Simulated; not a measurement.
MgCl₂ (R-3m, No. 166), treated with r²SCAN-D4 (plane waves, PAW).

Run with plane-wave cutoff 500 eV, 12×12×12 k mesh, gaussian smearing 0.02 eV, scalar-relativistic PAW data made under PBE.

Computed at the level's own relaxed cell.

Q: Give the computed volume per atom, lattice parameter a, lattice parameter c and band gap.

A: 
- volume per atom = 22.43 Å³/atom
- lattice parameter a = 3.630 Å
- lattice parameter c = 17.694 Å
- band gap = 6.44 eV (on the SCF k mesh)

Measured, for comparison: band gap 7.5 eV (temperature not stated, no zero-point or thermal correction; as tabulated in Aguado et al. (1999), arXiv:cond-mat/9901145). Computed (rounded) less measured: band gap -1.06 eV.

Note: the relaxation could not lower the start's symmetry, so the cell can be a saddle point above a distorted one.

The computed numbers hold no vibrational or temperature effects.
